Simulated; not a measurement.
Start of a relaxation of (AlN)6/(TiN)6 rock salt (001) superlattice on AlN -3.0% (AlN held in this type, which need not be the stable form):

```xyz
24
Lattice="2.7920 0.0000 0.0000 0.0000 2.7920 0.0000 0.0000 0.0000 25.8541" Properties=species:S:1:pos:R:3 pbc="T T T"
Al     0.0000     0.0000     0.0000
N      1.3960     1.3960     0.0000
Al     1.3960     1.3960     2.0780
N      0.0000     0.0000     2.0780
Al     0.0000     0.0000     4.1560
N      1.3960     1.3960     4.1560
Al     1.3960     1.3960     6.2340
N      0.0000     0.0000     6.2340
Al     0.0000     0.0000     8.3120
N      1.3960     1.3960     8.3120
Al     1.3960     1.3960    10.3900
N      0.0000     0.0000    10.3900
Ti     0.0000     0.0000    12.5445
N      1.3960     1.3960    12.5445
Ti     1.3960     1.3960    14.7755
N      0.0000     0.0000    14.7755
Ti     0.0000     0.0000    17.0066
N      1.3960     1.3960    17.0066
Ti     1.3960     1.3960    19.2376
N      0.0000     0.0000    19.2376
Ti     0.0000     0.0000    21.4686
N      1.3960     1.3960    21.4686
Ti     1.3960     1.3960    23.6996
N      0.0000     0.0000    23.6996
```

All values below come from PBE (plane waves to 420 eV, PAW). Spin–orbit coupling is left out; the runs are not spin-polarised. Its k-point mesh 13×13×2, Fermi–Dirac width 0.05 eV.

Held fixed: cell quantities a, b, angles; free forces relaxed under 0.02 eV/Å.

**Question.** What does it relax into, and how much energy is released?

**Answer.** The energy falls by 0.419 eV, and the end has space group P4/nmm, which the start had and the run cannot lower.

```xyz
24
Lattice="2.7920 0.0000 0.0000 0.0000 2.7920 0.0000 0.0000 0.0000 25.9930" Properties=species:S:1:pos:R:3 pbc="T T T"
Al     0.0000     0.0000    -0.0021
N      1.3960     1.3960    -0.0024
Al     1.3960     1.3960     2.0888
N      0.0000     0.0000     2.0898
Al     0.0000     0.0000     4.1786
N      1.3960     1.3960     4.1786
Al     1.3960     1.3960     6.2672
N      0.0000     0.0000     6.2672
Al     0.0000     0.0000     8.3570
N      1.3960     1.3960     8.3560
Al     1.3960     1.3960    10.4479
N      0.0000     0.0000    10.4483
Ti     0.0000     0.0000    12.7404
N      1.3960     1.3960    12.5551
Ti     1.3960     1.3960    14.7742
N      0.0000     0.0000    14.9511
Ti     0.0000     0.0000    17.1677
N      1.3960     1.3960    17.0636
Ti     1.3960     1.3960    19.2712
N      0.0000     0.0000    19.3752
Ti     0.0000     0.0000    21.6647
N      1.3960     1.3960    21.4878
Ti     1.3960     1.3960    23.6985
N      0.0000     0.0000    23.8838
```
